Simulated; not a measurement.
Structure of alpha quartz, O interstitial (periodic cell): The frame is taken from a snapshot of dynamics held at 500 K (mean kinetic temperature of the stretch 525 K), run with the CHGNet potential and a short-range wall. The name is that of the starting crystal, which the dynamics can distort; the cell is held at a set size, which can lie a per cent or two off the relaxed lattice, and any defect was built in by hand and is neutral. The stretch lasted under a few ps.

```
CELL_PARAMETERS angstrom
      9.97429     0.00000     0.00000
      0.00000     8.63799     0.00000
      0.00000     0.00000    10.94445
ATOMIC_POSITIONS crystal
  Si 0.39891 0.23180 0.17636
  Si 0.13601 0.26381 0.00506
  Si 0.24692 0.00247 0.32731
  O  0.03047 0.19267 0.10791
  O  0.10429 0.44700 0.45139
  O  0.36386 0.07267 0.23009
  O  0.27190 0.28429 0.08861
  O  0.15662 0.14630 0.37596
  O  0.38817 0.35874 0.29345
  Si 0.12386 0.74353 0.15603
  Si 0.36411 0.76349 0.99143
  Si 0.49615 0.48047 0.34465
  O  0.26817 0.69646 0.09701
  O  0.32518 0.91566 0.44162
  O  0.06405 0.60688 0.25275
  O  0.01628 0.76694 0.05240
  O  0.40402 0.63292 0.39870
  O  0.15571 0.88851 0.24346
  Si 0.39446 0.23534 0.67620
  Si 0.13397 0.26379 0.49099
  Si 0.21607 0.01476 0.81420
  O  0.01437 0.18812 0.57868
  O  0.07676 0.43412 0.95906
  O  0.34857 0.07988 0.75104
  O  0.27722 0.27156 0.57755
  O  0.13565 0.14156 0.88943
  O  0.38836 0.36531 0.78560
  Si 0.13025 0.73131 0.65057
  Si 0.38887 0.76483 0.49778
  Si 0.49250 0.50180 0.82858
  O  0.28419 0.71320 0.60706
  O  0.28215 0.89341 0.91555
  O  0.09373 0.58636 0.74268
  O  0.02902 0.76972 0.53936
  O  0.40992 0.63033 0.89362
  O  0.13147 0.91055 0.70620
  Si 0.89205 0.23311 0.16943
  Si 0.65244 0.26760 0.99251
  Si 0.74052 0.00071 0.32399
  O  0.54108 0.23319 0.10387
  O  0.54285 0.40090 0.47756
  O  0.83011 0.06519 0.20993
  O  0.79358 0.29566 0.06154
  O  0.65998 0.11768 0.41477
  O  0.90981 0.34741 0.28405
  Si 0.60495 0.75115 0.15749
  Si 0.86188 0.74503 0.99340
  Si 0.99287 0.48973 0.34679
  O  0.74181 0.69196 0.08508
  O  0.83196 0.89678 0.41843
  O  0.52601 0.59783 0.21150
  O  0.50240 0.81422 0.05068
  O  0.87289 0.59255 0.41764
  O  0.63708 0.87986 0.26050
  Si 0.89104 0.23774 0.66472
  Si 0.63879 0.25144 0.51725
  Si 0.73698 0.00469 0.83358
  O  0.54834 0.18353 0.63594
  O  0.60326 0.42458 0.92072
  O  0.82365 0.08700 0.72408
  O  0.78344 0.30044 0.56491
  O  0.63111 0.12548 0.90084
  O  0.92232 0.35199 0.77833
  Si 0.63008 0.74657 0.66973
  Si 0.87957 0.75204 0.49198
  Si 0.99715 0.50642 0.84863
  O  0.78154 0.72638 0.61365
  O  0.84169 0.92021 0.93492
  O  0.58239 0.57341 0.71229
  O  0.52655 0.81052 0.57738
  O  0.87785 0.60920 0.89944
  O  0.64107 0.87539 0.78345
  O  0.65768 0.44459 0.28882
```

All values below come from PBE, scalar-relativistic without spin-orbit coupling (plane waves to 420 eV, PAW). Sampling: a 2×2×2 Γ-centred mesh; Fermi-Dirac width 0.01 eV; collinear spin, started from moments on atoms next to the defect (it ended at a net 2.0 μB; no other start was tried, so the spin state can be metastable).

Problem. What static pressure (without the ions' kinetic part) does the frame have on this sampling and cutoff?

Solution. 1.08 GPa

Problem. Which atoms bear the largest forces, and how large is the r.m.s. force component?

Solution. O6 (4.62 eV/Å along [-0.28, -0.82, 0.50]), Si66 (4.15 eV/Å along [-0.14, -0.47, -0.87]), Si1 (4.06 eV/Å along [-0.04, 0.97, -0.25]), O70 (4.03 eV/Å along [-0.61, 0.21, -0.77]), Si21 (3.70 eV/Å along [0.25, -0.94, -0.24]), O14 (3.24 eV/Å along [-0.34, 0.72, -0.61]), Si47 (3.23 eV/Å along [0.20, 0.86, 0.48]), Si64 (3.06 eV/Å along [0.73, -0.22, 0.64]). The r.m.s. component is 1.19 eV/Å.
